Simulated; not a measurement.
Here is the system:

```xyz
12
Lattice="4.3746 0.0000 0.0000 0.0000 6.1866 0.0000 0.0000 0.0000 25.9365" Properties=species:S:1:pos:R:3 pbc="T T T"
As     3.2810     3.1744     7.2355
In     1.0937     1.8836     8.0026
As     5.4683     6.0708     9.7381
In     3.2810     4.5223     9.5628
As     7.6556     9.1928    11.8122
In     5.4683     7.6359    11.9432
As     9.8429    12.2861    14.1243
In     7.6556    10.7292    13.9933
As    12.0302    15.3507    16.1984
In     9.8429    13.8022    16.3737
As    14.2175    18.6409    18.7010
In    12.0302    17.3502    17.9339
```

No spin polarisation.

Method: PBE, PAW, cutoff 420 eV, no SOC, earlier PAW set. k-mesh 8×6×1 (Γ-centred); smearing 0.05 eV (Fermi–Dirac). The cell is a slab with vacuum along z.

Task: Predict the band gap and gap character.

Result: Band gap: 0.50 eV
Gap character: direct at Γ

Whether these cells are dynamically stable was not tested. The cell was made from InAs in the zinc blende structure (space group F-43m, No. 216) by this change: a free-standing slab of 6 layers (12 atoms, 2 a layer) is cut normal to [110], with 15 Å of vacuum and the in-plane cell held at bulk.
